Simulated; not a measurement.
Subject: the energy of configuration A over configuration B. The value is E(A) − E(B).

Cell A: a supercell of 64 sites of Al (fcc, Fm-3m) with one empty Al site amid 11 Al and the Co; Co on an Al site (11 Al at 2.62–2.81 Å); the closest two of these centres are 3.0 Å apart; spin state with PBE: no moments, k-point mesh 4×4×4.
```xyz
63
Lattice="11.4285 0.0000 0.0000 5.7142 9.8973 0.0000 5.7142 3.2991 9.3313" Properties=species:S:1:pos:R:3 pbc="T T T"
Al     0.0017    -0.0029     0.0000
Al     1.4221     0.8280     2.3271
Al     2.8712     1.6251     4.6656
Al     4.2862     2.4816     7.0042
Al     1.4357     2.4800    -0.0110
Al     2.8429     3.3152     2.3358
Al    15.7000     4.1400     4.6687
Al     5.7251     4.9565     6.9936
Al     2.8681     4.9525    -0.0128
Al     4.2639     5.7760     2.3453
Al     5.7291     6.6042     4.6591
Al     7.1960     7.4330     6.9623
Al     4.2752     7.4254     0.0160
Al     5.6952     8.2453     2.3349
Al    18.6096     9.0786     4.6598
Al     8.5936     9.8941     6.9662
Al     2.8603     0.0103    -0.0160
Al     4.2774     0.8039     2.3651
Al    11.4040    11.5167     4.6715
Al     7.1544     2.4895     6.9964
Al     4.2935     2.4949    -0.0445
Al     5.7093     3.3078     2.3327
Al     7.1771     4.1598     4.6644
Al     8.5803     4.9677     6.9862
Al     5.7135     4.9441    -0.0199
Al     7.1600     5.7792     2.3422
Al     8.7735     6.7037     4.6141
Al    10.1126     7.4768     6.8009
Al     7.1412     7.4257     0.0000
Al     8.5489     8.2768     2.3259
Al    11.4145     9.9313     7.0054
Al     5.7054    -0.0076     0.0128
Al     7.1075     0.7836     2.3690
Al     8.5587     1.6397     4.6721
Al    10.0086     2.4945     6.9860
Al     7.1346     2.4660    -0.0053
Al     8.5740     3.2970     2.3452
Al    10.0454     4.1905     4.6636
Al    11.4337     4.9920     6.9306
Al     8.5714     4.9486     0.0000
Al    10.0441     5.7543     2.3735
Co    11.5231     6.4342     4.6656
Al    12.8514     7.3751     6.9578
Al    10.0042     7.4213     0.0199
Al    11.3255     8.1770     2.5304
Al    12.6646     8.9502     4.7172
Al    14.2720     9.8853     6.9891
Al     8.5629    -0.0034     0.0110
Al    15.7019    10.7166     2.3376
Al    17.1358    11.5672     4.6626
Al    12.8502     2.4947     6.9955
Al    10.0017     2.4712     0.0000
Al    11.4309     3.2730     2.3174
Al    12.8350     4.1620     4.6656
Al    14.3069     4.9335     7.0139
Al    11.4398     4.9516     0.0053
Al    12.8169     5.7906     2.4007
Al    14.2051     6.5921     4.6677
Al    15.7146     7.4197     6.9861
Al    12.8353     7.4265     0.0445
Al    14.2646     8.2495     2.3451
Al    15.6659     9.0608     4.6669
Al    17.1376     9.9059     6.9986
```

Cell B: a supercell of 64 sites of Al (fcc, Fm-3m) with one empty Al site amid 12 Al; Co on an Al site (12 Al at 2.66–2.90 Å); the closest two of these centres are 3.9 Å apart; spin state with PBE: no moments, k-point mesh 4×4×4.
```
CELL_PARAMETERS angstrom
     11.42845     0.00000     0.00000
      5.71423     9.89733     0.00000
      5.71423     3.29911     9.33129
ATOMIC_POSITIONS crystal
  Al 0.00046 0.99954 0.00046
  Al 0.00027 0.99973 0.25076
  Al 0.00035 0.99965 0.50037
  Al 0.99636 0.00364 0.74999
  Al 0.99997 0.25030 0.99997
  Al 0.99754 0.25146 0.25051
  Al 0.99296 0.25119 0.50467
  Al 0.99636 0.25001 0.74999
  Al 0.99960 0.50040 0.99960
  Al 0.99754 0.50048 0.25051
  Al 0.00035 0.49963 0.50037
  Al 0.00084 0.50029 0.74957
  Al 0.99997 0.74975 0.99997
  Al 0.00027 0.74924 0.25076
  Al 0.00115 0.74891 0.50102
  Al 0.00084 0.74931 0.74957
  Al 0.25076 0.99973 0.00027
  Al 0.25109 0.99885 0.25109
  Al 0.25069 0.99916 0.49971
  Al 0.25025 0.00003 0.74970
  Al 0.25051 0.25146 0.99754
  Al 0.24903 0.25097 0.24903
  Al 0.25069 0.25043 0.49971
  Al 0.24770 0.24957 0.75043
  Al 0.25051 0.50048 0.99754
  Al 0.25109 0.49898 0.25109
  Al 0.25703 0.49956 0.50044
  Al 0.25712 0.50010 0.74268
  Al 0.25076 0.74924 0.00027
  Al 0.25001 0.74999 0.25001
  Al 0.25703 0.74297 0.50044
  Al 0.24770 0.75230 0.75043
  Al 0.50037 0.99965 0.00035
  Al 0.49971 0.99916 0.25069
  Al 0.49960 0.00040 0.49960
  Al 0.49952 0.00246 0.74854
  Al 0.50467 0.25119 0.99296
  Al 0.49971 0.25043 0.25069
  Al 0.49990 0.25732 0.49990
  Al 0.50191 0.25637 0.74363
  Al 0.50037 0.49963 0.00035
  Al 0.50044 0.49956 0.25703
  Co 0.51085 0.48915 0.51085
  Al 0.50191 0.49809 0.74363
  Al 0.50102 0.74891 0.00115
  Al 0.50044 0.74297 0.25703
  Al 0.49990 0.74288 0.49990
  Al 0.49952 0.74949 0.74854
  Al 0.74999 0.00364 0.99636
  Al 0.74970 0.00003 0.25025
  Al 0.74854 0.00246 0.49952
  Al 0.74881 0.00704 0.74881
  Al 0.74999 0.25001 0.99636
  Al 0.75043 0.24957 0.24770
  Al 0.74363 0.25637 0.50191
  Al 0.74957 0.50029 0.00084
  Al 0.74268 0.50010 0.25712
  Al 0.74363 0.49809 0.50191
  Al 0.74881 0.49533 0.74881
  Al 0.74957 0.74931 0.00084
  Al 0.75043 0.75230 0.24770
  Al 0.74854 0.74949 0.49952
  Al 0.74903 0.75097 0.74903
```

Computed with an electronic-structure code (plane waves, PAW), its PAW set soft_1, cutoff 420 eV. The structures are at rest with PBE, within the held lattices. Neutral cells; Fermi-Dirac smearing of at most 0.10 eV in the solids, energies taken to zero width. Larger cells are relaxed from a start prepared with the learned potential CHGNet, on a coarser mesh till forces fall under 0.03 eV/Å, which some starts already meet. A dispersion term (D3(BJ), or D4 for r2SCAN) was computed beside these levels and is taken off wherever the name lacks it. Space groups of crystals are read within 0.01 Å. No zero-point or thermal terms. No structure search was made; lower ones may exist. Values are for these cell sizes. Cell A has symmetry Imm2 within 0.02 Å and got no random move, so less symmetric positions, which may lie lower, weren't tried. Cell B has symmetry I4mm within 0.02 Å and got no random move, so less symmetric positions, which may lie lower, weren't tried.

Question: What is the computed value (PBE)?

Answer: 0.04 eV for A less B, too close to call.

The program is a code for electronic structure.
